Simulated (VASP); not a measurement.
## GaN: transverse stress against strain

GaN (zinc blende, F-43m, 11.355 Å³/atom and stress up to 0.06 GPa in the relaxed cell, cube axes along x, y and z) under a strain ε along a cube axis (axis z), the other axes held. PBEsol in VASP (plane waves, PAW), 600 eV, 12×12×12 Γ-centred mesh, Gaussian smearing 0.05 eV; ions are relaxed, or left where forces stay under 0.02 eV/Å, within the symmetry of each cell. Stress is positive for a compressed cell.

Here s stands for strain and y for stress xx.

| strain (%) | stress xx (GPa) |
|---|---|
| -1.50 | 2.30 |
| -1.00 | 1.50 |
| -0.50 | 0.69 |
| 0.00 | -0.06 |
| 0.50 | -0.78 |
| 1.00 | -1.47 |
| 1.50 | -2.14 |
| 3.00 | ? |

The 7 complete rows are fitted with a straight line, y against s. Means: s 0, y 0.006. About the means, the sum of products is -10.365 and the sum of squares of s is 7.0000; the slope is their ratio. Least squares gives y = 0.006 - 1.4807·s. Residuals (row less fit): 0.073, 0.013, -0.056, -0.066, -0.046, 0.005, 0.075; standard error 0.064 (degrees of freedom: 5). The slope gives the elastic constant C12 = 148 ± 2 GPa (± standard error of the fit, which holds the terms cut off).

Task: Estimate the missing y (s = 3.00); what did the run itself give?

Result: y = 0.006 - 1.4807 × 3.0 = -4.436 GPa. The calculation gives -3.99 GPa, 0.446 GPa above the prediction (7.1 % of the range of y in the table). The row lies outside the fitted rows, so this is an extrapolation. From the scatter of the fitted rows alone, a prediction at this place has a standard error of 0.100 GPa, so the miss is 4.5 times that.

A polynomial of degree 2 through the 12 other runs of the series gives -3.98 there, so most of the miss is curvature that the fit leaves out. GaN is here a metastable form; wurtzite is the usual one. Rows are the converged runs of the series near zero and its far end, less any whose ions stayed unrelaxed beside relaxed ones; series whose fitted rows scatter by over a few per cent of the range, as at a crossing or softening among them, aren't shown in this form. Most that stay on the fit to the last digits aren't either.
